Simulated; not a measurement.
Effect of uniaxial strain ε_zz = −2.50 % on LiCl

The parent structure is LiCl in the rock salt structure (space group Fm-3m, No. 225; a = 5.064 Å). Axes: x, y, z lie along the cube axes.

It is then changed as follows: uniaxial strain ε_zz = −2.50 %, all other strain components held at zero; the atoms relax in the strained cell.

Calculations: PBEsol (plane waves to 420 eV, PAW, no spin-orbit coupling). Γ-centred 11×11×11 mesh, Fermi–Dirac width 0.05 eV.

* **Volume per atom**: 15.83 Å³ (base 16.23 Å³)
* **Space group**: I4/mmm (No. 139) (base Fm-3m (No. 225))
* **Shortest interatomic distance**: 2.469 Å (base 2.532 Å)
* **Energy relative to the base (free energy F)**: +2.2 meV/atom
* **Pressure (mean of the normal stresses, compression positive)**: 0.99 GPa (base 0.00 GPa)
* **Band gap**: 6.48 eV (base 6.35 eV)
* **Gap character**: direct at Γ (base direct at Γ)
* **Electron mass**: 0.46 mₑ (at Γ) (base 0.46 mₑ (at Γ))
* **Valence-band top at Γ (three highest levels, from the VBM)**: 0.00, 0.00, -0.08 eV
* **Stress (xx, yy, zz, yz, xz, xy; compression positive)**: (0.56, 0.56, 1.85, 0.00, 0.00, 0.00) GPa

Final structure:

```
CELL_PARAMETERS angstrom
      0.00000     2.53210     2.46880
      2.53210     0.00000     2.46880
      2.53210     2.53210     0.00000
ATOMIC_POSITIONS crystal
  Li 0.00000 0.00000 0.00000
  Cl 0.50000 0.50000 0.50000
```

Effective masses come from finite differences of ±0.01 Å⁻¹. No phonon test of stability was made. k-point labels follow each cell's own Brillouin zone.

The program is an electronic-structure code.
